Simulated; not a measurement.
Adsorption energy and surface dipole of H on the 1x1 (10-10) surface of wurtzite ZnO (cut with top plane O + Zn), one in a 2x1 cell, started at the site 'top O', worked from the runs' numbers; total energies count from the potentials' own zero.

Host crystal: wurtzite ZnO, with a band gap (PBE, scalar-relativistic without spin-orbit coupling).

The numbers are results of r2SCAN, at the PBE geometry (plane waves to 500 eV, PAW), not measurements.

Model: 33-atom slab, 9.4 Å thick at the start under the adsorbate (thin: gaps and levels are the slab's own), 3x4x1 mesh, Fermi-Dirac 0.01 eV, dipole correction, single point; on the structure that PBE left under its start's symmetry; spin-polarised, no spin-orbit, no U, no dispersion correction. The starting moment vanished: the electron that H brings goes into the slab's conduction band, so the covered slab is metallic, and the coarse mesh samples this partly filled band only roughly. The program's check for a lower electronic state was not made. At the end it is bonded to O. In PBE it is, or lies within 0.03 eV of, the lowest of the starts that converged; the order may differ at this level.

```tsv
quantity	value
slab with the adsorbate	-62329.750 eV
clean slab, same cell and mesh	-62314.010 eV
reference, ½ H2(g)	-15.945 eV
area of the cell	34.72 Å²
change of the step from the bottom to the top vacuum level	-1.600 eV
```

Problem. What is the adsorption energy against this reference?

Solution. E(slab + adsorbate) − E(slab) − E(reference) = 0.21 eV, so in this metallic state and on this mesh the adsorbate is less stable than in the reference, at a coverage of 2.88 a nm².

Problem. What dipole does adsorption add to the slab along the outward normal (Helmholtz relation, ε₀ = 0.005526 e/(V·Å))?

Solution. p = −ε₀·A·ΔV = 0.307 e·Å = 1.47 D; its positive end points to the vacuum, which lowers the vacuum level.
